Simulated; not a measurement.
**Defect calculation: H interstitial started at a bond centre in beta Si3N4**

Calculation: PBE, PAW (plane waves to 420 eV). Cell: 84 sites, 1×1×3; final energies on a 2×2×2 shifted mesh. Site at the start: bond centre of Si(1,4-fold) and N(1,3-fold), 1.74 Å. Finite-size correction: monopole term and site-potential alignment. Dielectric constants: PBE linear response of the host. Host gap at this level: 4.25 eV. A cell of this size leaves errors of a few tenths of an eV. The semilocal functional narrows the gap, so deep levels can fall outside it. Spin–orbit coupling is left out. Each state is the lowest found from its start.

Formation energies E_f are given with the Fermi level at the valence-band maximum. Chemical conditions: N-rich (Δμ(H) = -0.34 eV, bounded by NH3 molecule; only phases computed here count, gases as isolated molecules at 0 K). Reference phases: H: H2 molecule in a box.

The name describes the start; the neighbours show where the added atom ended.

```csv
charge,moment (μB),largest move off a lattice site (Å),neighbours of the added atom at the end (Å),image correction with alignment (eV),"E_f, N-rich (eV)"
+1,not spin-polarised,0.14,"N 1.08, N 1.65, Si 2.21, Si 2.21, Si 2.21",0.25,-0.21
0*,1.0,0.14,"N 1.09, N 1.64, Si 2.19, Si 2.21, Si 2.23",–,–
−1,not spin-polarised,0.16,"Si 1.62, Si 1.62",0.20,4.60
```

* At this level the carrier isn't localised at the defect: at charge 0 electrons occupy the conduction band. Such a state is shallow or no state of the defect, and this cell gives it no level.

No other site or start that was run ended lower by more than 0.1 eV.

Flagged in the runs: a doubtful potential alignment, a host whose relaxation on this sampling wasn't shown to rest.
